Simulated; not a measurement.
Starting structure for NH3 on the 1x1 (111) surface of fcc Ni, ferromagnetic, one in a 2x2 cell, started at the site 'top Ni'.

```
CELL_PARAMETERS angstrom
      4.97715     0.00000     0.00000
     -2.48857     4.31034     0.00000
      0.00000     0.00000    25.50000
ATOMIC_POSITIONS crystal
  Ni 0.16667 0.33333 0.38155
  Ni 0.16667 0.83333 0.38155
  Ni 0.66667 0.33333 0.38155
  Ni 0.66667 0.83333 0.38155
  Ni 0.33333 0.16667 0.46024
  Ni 0.33333 0.66667 0.46024
  Ni 0.83333 0.16667 0.46024
  Ni 0.83333 0.66667 0.46024
  Ni 0.00000 0.00000 0.53976
  Ni 0.00000 0.50000 0.53976
  Ni 0.50000 0.00000 0.53976
  Ni 0.50000 0.50000 0.53976
  Ni 0.16667 0.33333 0.61845
  Ni 0.16667 0.83333 0.61845
  Ni 0.66667 0.33333 0.61845
  Ni 0.66667 0.83333 0.61845
  N  0.16667 0.33333 0.71335
  H  0.35553 0.33333 0.72825
  H  0.16667 0.52220 0.72825
  H  0.97780 0.14447 0.72825
```

All values below come from PBE (plane waves to 420 eV, PAW).

Slab: 20 atoms, 6.0 Å thick at the start under the adsorbate (thin: gaps and levels are the slab's own); k 7x7x1, smearing 0.1 eV, dipole-corrected; 8 atoms held, the rest relaxed; symmetry of the start imposed; spin-polarised, no spin-orbit, no U, no dispersion correction. Held atoms (counted from 1): 1, 2, 3, 4, 5, 6, 7, 8.

**Question.** Which atoms move most when this structure relaxes, how far, and what energy is gained?

**Answer.** the energy falls by 0.22 eV. The run ends with a moment of 10.4 μB a cell. At the end it is bonded to Ni. In PBE it is, or lies within 0.03 eV of, the lowest of the starts that converged. Moves over a fifth of the largest (Å, atoms counted from 1):…

```json
[
 {"atom": "H18", "Δx": "0.02", "Δy": "0.00", "Δz": "-0.26"},
 {"atom": "H19", "Δx": "-0.01", "Δy": "0.02", "Δz": "-0.26"},
 {"atom": "H20", "Δx": "-0.01", "Δy": "-0.02", "Δz": "-0.26"},
 {"atom": "N17", "Δx": "0.00", "Δy": "0.00", "Δz": "-0.22"},
 {"atom": "Ni13", "Δx": "0.00", "Δy": "0.00", "Δz": "0.15"}
]
```

Path of the relaxation:

| step | E − E_final (eV) | largest force component (eV/Å) |
|---|---|---|
| 1 | 0.219 | 1.000 |
| 2 | 0.115 | 0.917 |
| 3 | 0.057 | 1.035 |
| 5 | 0.004 | 0.145 |
| 6 | 0.000 | 0.015 |
| 7 | 0.000 | 0.015 |
